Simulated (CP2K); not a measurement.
Input and output of a self-consistent single point for the (100) slab of SnO2 (cut from a parent of space group no. 136; 6 atoms in the cell) (CP2K).

Computed with PBE, GPW, DZVP-MOLOPT-SR-GTH basis, GTH-PBE potentials (GTH_POTENTIALS) (CP2K).

The change in words: vacuum of 6 angstrom (first run: 14 Å); SURFACE_DIPOLE_CORRECTION: default → T. Reference geometry:
```yaml
crystal:
  lattice:
    - [4.72578, 0.00000, 0.00000]
    - [0.00000, 3.18043, 0.00000]
    - [0.00000, 0.00000, 18.18709]
  atoms:
    - { symbol: Sn, position: [0.00000, 0.00000, 0.56496] }
    - { symbol: Sn, position: [0.50000, 0.50000, 0.43504] }
    - { symbol: O, position: [0.30700, 0.00000, 0.38489] }
    - { symbol: O, position: [0.19300, 0.50000, 0.51481] }
    - { symbol: O, position: [0.80700, 0.50000, 0.61511] }
    - { symbol: O, position: [0.69300, 0.00000, 0.48519] }
```

Reference input (self-consistent single point, DFT PBE, GPW, DZVP-MOLOPT-SR-GTH basis, GTH-PBE potentials (GTH_POTENTIALS)): CUTOFF = 450 Ry; REL_CUTOFF = 40 Ry; SMEAR/METHOD = FERMI_DIRAC; ELECTRONIC_TEMPERATURE = 116.05 K; KPOINTS/SCHEME = MONKHORST-PACK 3 4 1; GAMMA_CENTERED = T; XC_FUNCTIONAL = PBE; Sn/BASIS_SET = DZVP-MOLOPT-SR-GTH; Sn/POTENTIAL = GTH-PBE-q4; O/BASIS_SET = DZVP-MOLOPT-SR-GTH; O/POTENTIAL = GTH-PBE-q6; METHOD = GPW. This run's input differs from it in these lines:

```diff
@@ -11,2 +11,4 @@
     POTENTIAL_FILE_NAME GTH_POTENTIALS
+    SURFACE_DIPOLE_CORRECTION T
+    SURF_DIP_DIR Z
     &QS
@@ -65,3 +67,3 @@
       B 0.00000000 3.18043000 0.00000000
-      C 0.00000000 0.00000000 18.18708700
+      C 0.00000000 0.00000000 10.18710400
       PERIODIC XYZ
@@ -70,8 +72,8 @@
       SCALED
-      Sn       0.00000000     0.00000000     0.56496100
-      Sn       0.50000000     0.50000000     0.43503900
-      O        0.30700000     0.00000000     0.38488800
-      O        0.19300000     0.50000000     0.51481000
-      O        0.80700000     0.50000000     0.61511200
-      O        0.69300000     0.00000000     0.48519000
+      Sn       0.00000000     0.00000000     0.61597500
+      Sn       0.50000000     0.50000000     0.38402500
+      O        0.30700000     0.00000000     0.29449000
+      O        0.19300000     0.50000000     0.52644000
+      O        0.80700000     0.50000000     0.70551000
+      O        0.69300000     0.00000000     0.47356000
     &END COORD
```

Output (repeated stretches shortened):

```
 SCF WAVEFUNCTION OPTIMIZATION

  Step     Update method      Time    Convergence         Total energy    Change

 *******************************************************************************
 *   ___                                                                       *
 *  /   \                                                                      *
 * [ABORT]                                                                     *
 *  \___/       Dipole correction needs more vacuum space above the surface    *
 *    |                                                                        *
   [... lines left out ...]
 * / \                                                    surface_dipole.F:207 *
 *******************************************************************************

 ===== Routine Calling Stack =====

            9 calc_dipsurf_potential
            8 qs_ks_build_kohn_sham_matrix
            7 rebuild_ks_matrix
            6 qs_ks_update_qs_env
            5 scf_env_do_scf_inner_loop
            4 scf_env_do_scf
            3 qs_energies
            2 qs_forces
            1 CP2K
Abort(1) on node 0 (rank 0 in comm 0): application called MPI_Abort(MPI_COMM_WORLD, 1) - process 0
```

The program stopped with an error. 

The starting cell has typed, rounded lattice constants, without a prior relaxation at this level. The slab is cut from that crystal, and its faces are unrelaxed. Its lattice was rescaled by up to half a per cent. Values carry the incompleteness of an atom-centred basis.
